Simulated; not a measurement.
Cell and atoms of amorphous silicon carbide (Si₆₀C₃₆):

```xyz
96
Lattice="10.6268 0.0000 0.0000 0.0000 10.6268 0.0000 0.0000 0.0000 10.6268" Properties=species:S:1:pos:R:3 pbc="T T T"
Si     3.6545     8.0924     3.0316
Si     2.8506     5.2477     0.2098
Si     9.5473     5.0362     0.1994
Si     4.8384     7.3965     8.6930
Si     3.8625     3.1811     4.9349
Si     5.4348     1.9204     9.9492
Si     0.4657     3.4695     2.5268
Si     9.3644     7.2003     1.6631
Si     2.1350     0.6236     1.1777
Si     4.7191     1.3439     6.0571
Si     2.0118     8.4968     5.8246
Si     9.9972     1.6191     1.7511
Si     7.8017     6.5207     9.4753
Si    10.0149     7.8552     5.9200
Si     5.7666     7.7050     1.0403
Si     5.7857     9.5466     6.8677
Si     9.9795     1.6086    10.0498
Si     0.3981     9.7688     0.6191
Si     1.4725     2.2281     9.2397
Si     4.1426    10.4552     8.3410
Si     3.1713     3.9883     2.1527
Si     3.1782     2.4788     0.2004
Si     9.2627     9.9259     8.3155
Si     3.5058     9.8042     4.6431
Si     2.2442     0.8021     3.5027
Si     1.5070     3.4032     6.7956
Si     6.5196     7.0485     3.4127
Si     0.4887     8.3198     2.7533
Si     2.5721     7.5340     0.6563
Si     0.3219    10.6191     4.5874
Si     8.9766     5.2796     4.7758
Si     5.2251     4.5916     6.3036
Si     0.7745     0.4466     6.8395
Si     7.2503     7.1398     6.5110
Si     8.7886     9.6414     4.2433
Si     4.4214     6.6712     5.7625
Si     9.6956     3.0529     7.2538
Si     6.9093     4.6009     1.0039
Si     6.9631     1.1544     1.0234
Si     1.5182     2.8651     4.5240
Si     2.2709     5.5801     7.5779
Si     8.2283     9.1461     1.9598
Si     4.2358    10.2827     0.8818
Si     4.5697     2.1510     2.7970
Si     2.5166     8.9514     8.7795
Si     6.9884     3.2533     5.7056
Si     1.4214     5.5173     5.0987
Si     8.2933     3.0251     9.1715
Si     6.7384     9.6122     9.7122
Si     4.1390     5.1956     8.9445
Si     0.9161     4.4868     9.8076
Si     9.8603     5.5423     7.4114
Si     6.0595    10.2646     3.4879
Si     0.1148     7.4735     9.2416
Si     9.1672     4.8415     2.5193
Si     9.7254     2.3326     4.3944
Si     4.8808     5.2468     2.9989
Si     7.7483     1.1533     7.6880
Si     1.6074     5.6022     2.7757
Si     6.2705     3.5028     3.5607
C      7.6728     0.3980     3.9146
C      6.5447     8.6739     2.5607
C      5.5158     7.6974     6.9242
C      9.4359    10.3662    10.2085
C      0.6960     5.8579     8.5222
C      5.3653     0.6180     2.0643
C      5.1604     0.0265     9.9069
C      2.5708     6.6967     6.0751
C      0.5387     8.6758     4.6439
C      3.3826     1.0898     7.2917
C      4.7268     6.8485     3.9542
C      7.6644     3.6016     2.3063
C      5.0972     3.9501     8.0403
C      4.1086     8.4464     1.1989
C      2.0265     7.3678     2.4445
C      7.8052     4.6488    10.0656
C      5.2268    10.3255     5.1965
C      6.1196     6.0343     1.7696
C      1.2359     9.2678     7.3997
C      6.3473     7.7557     9.8768
C      8.3102     1.5047     3.4446
C      8.0390    10.2433     0.3697
C      8.8293     3.5136     5.5981
C      7.3879     9.9629     7.9879
C      9.4063     6.9063    10.4245
C      2.0659     1.6895     7.4679
C      7.7230     6.7012     4.7576
C     10.3750     6.0343     5.7012
C      8.0842     2.1788     2.1324
C      9.6231     1.0341     7.3978
C     10.4577     8.6064     7.6471
C      5.6544     2.7170     8.2177
C      1.3867     8.4632    10.1941
C      6.2698     2.0267     6.9816
C      8.2923     8.1236     5.2789
C      8.2821     6.3616     7.7469
```

Computed with PBE, scalar-relativistic without spin-orbit coupling (plane waves to 420 eV, PAW).

A CHGNet melt-quench gave the starting glass, which DFT then relaxed. The hot cell started wider than the set density and was brought back towards it in steps. It is the lowest in DFT energy of 4 quenches. It is a model cell: composition and starting density were chosen by hand, and all elements were melted together. No dispersion term was used. A short ab initio anneal came between quench and relaxation. Its density started from a set value of 2.93 and ended at 2.93 g/cm³. The simulated quench (nominally 860 K/ps over its main leg) is rapid and tends to freeze in more defects than a deposited or slowly cooled glass has. A cell of this size samples the disorder only roughly. The volume was held where the preparation left it, at a PBE pressure of 6.1 GPa. Stress components on the final sampling reach 6.4 GPa. On a 2×2×2 Γ-centred mesh force components of up to 0.21 eV/Å stay, since the relaxation ran on one k-point at (1/4, 1/4, 1/4).

Neighbours within Si-Si 2.58 Å, Si-C 2.18 Å, C-C 1.80 Å count as bonded.

Task: Give the coordination numbers, mean bond lengths and angles.

Result: 
```
Property                                                          Value
-----------------------  ----------------------------------------------
Mean coordination of Si  4.07 (7 with 3, 43 with 4, 9 with 5, 1 with 6)
Mean coordination of C                       3.83 (6 with 3, 30 with 4)
Mean Si-Si bond                    2.373 Å (spread 0.074 Å, 62 counted)
Mean Si-C bond                    1.895 Å (spread 0.049 Å, 120 counted)
Mean C-C bond                       1.501 Å (spread 0.090 Å, 9 counted)
Bond angle at Si                              mean 106.7°, spread 20.5°
Bond angle at C                               mean 110.0°, spread 14.2°
```
